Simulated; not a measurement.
A geometry from early in the relaxation of a constructed model of the (0001) surface of hcp Ru, (√3x√3)R30° layer of Cl, one a cell, on the site that continues the host's stacking (bottom of the slab: a bare face, its two planes held).

```xyz
19
Lattice="4.0821 2.3568 0.0000 -4.0821 2.3568 0.0000 0.0000 0.0000 29.0000" Properties=species:S:1:pos:R:3 pbc="T T T"
Ru     1.3607     0.7856     8.0979
Ru     0.0000     3.1424     8.0979
Ru    -1.3607     0.7856     8.0979
Ru     0.0000     1.5712    10.2444
Ru     2.7214     1.5712    10.2444
Ru    -2.7214     1.5712    10.2444
Ru     1.3607     0.7856    12.3910
Ru     0.0000     3.1424    12.3910
Ru    -1.3607     0.7856    12.3910
Ru     0.0000     1.5712    14.5375
Ru     2.7214     1.5712    14.5375
Ru    -2.7214     1.5712    14.5375
Ru     1.3607     0.7856    16.6840
Ru     0.0000     3.1424    16.6840
Ru    -1.3607     0.7856    16.6840
Ru     0.0000     1.5712    18.8305
Ru     2.7214     1.5712    18.8305
Ru    -2.7214     1.5712    18.8305
Cl     1.3607     0.7856    20.9021
```

Model: 19-atom slab, 12.8 Å thick at the start with caps and adatoms (thin: gaps and levels are the slab's own), 9x9x1 mesh, Fermi-Dirac 0.1 eV, dipole correction, one frame; symmetry of the start imposed; no spin, no spin-orbit, no U.

Task: Which of the free atoms feel forces over three tenths of the largest in PBE, and what are they? Held atoms (counted from 1): 1, 2, 3, 4, 5, 6.

Result: 

```
atom  Fx (eV/Å)     Fy     Fz
----  ---------  -----  -----
Ru14       0.00   0.00   0.99
Ru15       0.00   0.00   0.99
Cl19       0.00   0.00  -0.91
Ru13       0.00   0.00   0.78
Ru16       0.32  -0.19  -0.63
Ru17      -0.32  -0.19  -0.63
Ru18       0.00   0.37  -0.63
Ru7        0.00   0.00  -0.32
```
